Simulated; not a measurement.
A 48-atom cell of S on the Ti site in hcp Ti, charge 0, off equilibrium (a step of a relaxation). Level of theory: PBE, PAW (plane waves to 420 eV). 4×4×4 shifted k-points, no spin polarisation. The relaxation began from host sites. No random moves were made, so the site's symmetry is held.

```
48
Lattice="8.816 0.000 0.000 0.000 10.180 0.000 0.000 0.000 9.303" Properties=species:S:1:pos:R:3 pbc="T T T"
S      0.000     1.687     1.163
Ti     0.000     3.304     3.459
Ti     1.417     0.877     3.457
Ti     1.494     4.106     1.163
Ti     0.000     1.687     5.814
Ti     0.000     3.304     8.169
Ti     1.417     0.877     8.172
Ti     1.420     4.206     5.814
Ti     0.000     6.718     1.163
Ti     0.000     8.360     3.549
Ti     1.472     5.846     3.477
Ti     1.346     9.362     1.163
Ti     0.000     6.728     5.814
Ti     0.000     8.360     8.080
Ti     1.472     5.846     8.152
Ti     1.467     9.373     5.814
Ti     2.861     1.788     1.163
Ti     3.007     3.459     3.557
Ti     4.408     0.925     3.458
Ti     4.408     4.255     1.163
Ti     2.912     1.673     5.814
Ti     3.007     3.459     8.072
Ti     4.408     0.925     8.170
Ti     4.408     4.285     5.814
Ti     2.921     6.797     1.163
Ti     2.888     8.523     3.470
Ti     4.408     5.990     3.492
Ti     4.408     9.389     1.163
Ti     2.917     6.807     5.814
Ti     2.888     8.523     8.159
Ti     4.408     5.990     8.137
Ti     4.408     9.363     5.814
Ti     5.955     1.788     1.163
Ti     5.809     3.459     3.557
Ti     7.398     0.877     3.457
Ti     7.322     4.106     1.163
Ti     5.904     1.673     5.814
Ti     5.809     3.459     8.072
Ti     7.398     0.877     8.172
Ti     7.396     4.206     5.814
Ti     5.895     6.797     1.163
Ti     5.928     8.523     3.470
Ti     7.344     5.846     3.477
Ti     7.470     9.362     1.163
Ti     5.899     6.807     5.814
Ti     5.928     8.523     8.159
Ti     7.344     5.846     8.152
Ti     7.349     9.373     5.814
```

Problem. Which atoms (counted from 1) feel the largest forces, and how much energy is released by the end of this relaxation?

Solution. 
```tsv
atom	Fx	Fy	Fz	size (eV/Å)
Ti22	-0.38	-0.22	0.27	0.52
Ti18	-0.38	-0.22	-0.27	0.52
Ti38	0.38	-0.22	0.27	0.52
Ti34	0.38	-0.22	-0.27	0.52
```
Relaxation lowers the energy by 0.25 eV.
